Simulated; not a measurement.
**Pressure series in Sn**

The parent structure is Sn in the diamond structure (space group Fd-3m, No. 227).

```
CELL_PARAMETERS angstrom
      0.00000     3.32808     3.32808
      3.32808     0.00000     3.32808
      3.32808     3.32808     0.00000
ATOMIC_POSITIONS crystal
  Sn 0.00000 0.00000 0.00000
  Sn 0.25000 0.25000 0.25000
```

Cell and atoms are relaxed at each pressure.

The values are results of an electronic-structure code, PBE, PAW, cutoff 420 eV, no SOC, not measurements.

Computed cases, in order: pressure −2 GPa; pressure −1 GPa; 0 GPa (base); pressure 0.9 GPa; pressure 2.1 GPa; pressure 4.5 GPa; pressure 9 GPa; pressure 15 GPa; pressure 22.5 GPa; pressure 30 GPa.

### Question
Between which two neighbouring cases does the band gap open or close?

### Answer
Between pressure 9 GPa (zero) and pressure 15 GPa (0.26 eV). The whole series: pressure −2 GPa: zero; pressure −1 GPa: zero; 0 GPa (base): zero; pressure 0.9 GPa: zero; pressure 2.1 GPa: zero; pressure 4.5 GPa: zero; pressure 9 GPa: zero; pressure 15 GPa: 0.26 eV; pressure 22.5 GPa: 0.20 eV; pressure 30 GPa: 0.08 eV.

Load acts through the strain it causes; cell and atoms are relaxed under it. Whether these cells are dynamically stable was not tested. Real grey tin turns to the denser, metallic β-tin on warming to about room temperature or under slight pressure; that phase was not computed, so the strongly compressed diamond cells here, including those with a gap, are hypothetical. The zero gap at 0 GPa is a property of the material: grey tin is a zero-gap semimetal. The pressure at which the gap opens and the size of the gap depend on the functional and on spin-orbit coupling, which is left out here.
